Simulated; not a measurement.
The reference is CeO$_{2}$ in the fluorite structure (space group Fm-3m, No. 225; a = 5.4645 Å). Axes: x, y, z lie along the cube axes.

The values are results of PBE/PAW, no spin-orbit coupling, earlier PAW set, not measurements.

Free-standing slabs (3 atom(s) a layer) normal to [111] with 15 Å of vacuum; in-plane cell held at bulk.

One change was made to it. Results:

The band gap shrinks by 0.04 eV (1.87 eV → 1.83 eV); the gap character is indirect, k = (0, 0.300, 0) in the run's primitive reciprocal basis → Γ.

Name the change that was made.
(A) 5 layers
(B) 2 layers
(C) 1 layer

A, 5 layers. For comparison, the band gap in the other runs: 1 layer gives 1.76 eV; 2 layers gives 1.78 eV.

No phonon test of stability was made. Starting moments died away, wholly or in part, for the base; another magnetic solution may exist. The final runs are not spin-polarised. k-point labels follow each cell's own Brillouin zone.
